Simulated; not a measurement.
Consider Cs₂AgBiBr₆ (space group Fm-3m, No. 225; a = 11.4791 Å). Axes: x, y, z lie along the cube axes.

All numbers come from PBE, PAW, 420 eV (no SOC).

Strains are applied to the cell and any free atomic positions relax; under biaxial strain the out-of-plane vector relaxes too.

One change was made to it. Results:

| quantity | base | after |
|---|---|---|
| band gap | 1.33 eV | 1.22 eV |
| energy relative to the base (free energy F) | 0 meV/atom | +5.5 meV/atom |

Q: Name the change that was made.
A) biaxial strain +1.50 %, plane normal [001], relaxed out of plane
B) biaxial strain +3.00 %, plane normal [001], relaxed out of plane
C) biaxial strain +0.75 %, plane normal [001], relaxed out of plane

A: B, biaxial strain +3.00 %, plane normal [001], relaxed out of plane. For comparison, the energy relative to the base in the other runs: biaxial strain +0.75 %, plane normal [001], relaxed out of plane gives +0.4 meV/atom; biaxial strain +1.50 %, plane normal [001], relaxed out of plane gives +1.5 meV/atom.

With Bi present, leaving out spin-orbit coupling can change the band edges. Whether these cells are dynamically stable was not tested.
